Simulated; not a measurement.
**Cl on the 1x1 (100) surface of rock-salt TiC (cut with top plane C + Ti), one in a 2x1 cell, started at the site 'top C'**

Host crystal: rock-salt TiC, a metal or without a clear band gap (PBE).

These are PBE (plane waves to 420 eV, PAW) values and carry that method's errors.

Set-up: 17 atoms, 6.6 Å thick at the start under the adsorbate (thin: gaps and levels are the slab's own); mesh 5x10x1; 0.1 eV smearing; dipole correction on; 8 atoms held, the rest relaxed; symmetry of the start imposed; no spin, no spin-orbit, no U, no dispersion correction. At the end it is bonded to the C below it; the 4 nearest Ti are too far off for a usual Ti-Cl bond. In PBE this state lies 0.17 eV over the lowest of the starts that converged ('bridge C-Ti (span 2.2 Å)').

```json
{
  "adsorption energy against ½ Cl2(g)": "-0.44 eV",
  "work_function_of_the_top_face": "4.09 eV",
  "change_of_the_work_function": "-0.36 eV",
  "change_of_the_step_from_the_bottom_to_the_top_vacuum_level_against_the_clean_slab": "-0.31 eV",
  "energy_released_by_relaxation": "0.17 eV",
  "height of the binding atom over the mean of the host atoms within 0.3 Å of the top one": "1.971 Å",
  "nearest_host_atoms_of_the_binding_atom": "C at 1.85 Å, Ti at 3.02 Å, Ti at 3.02 Å",
  "largest_move_of_a_host_atom": "0.06 Å",
  "cost": "very roughly 5 core-minutes"
}
```

A negative adsorption energy means that the adsorbate is more stable on the surface than in its reference.
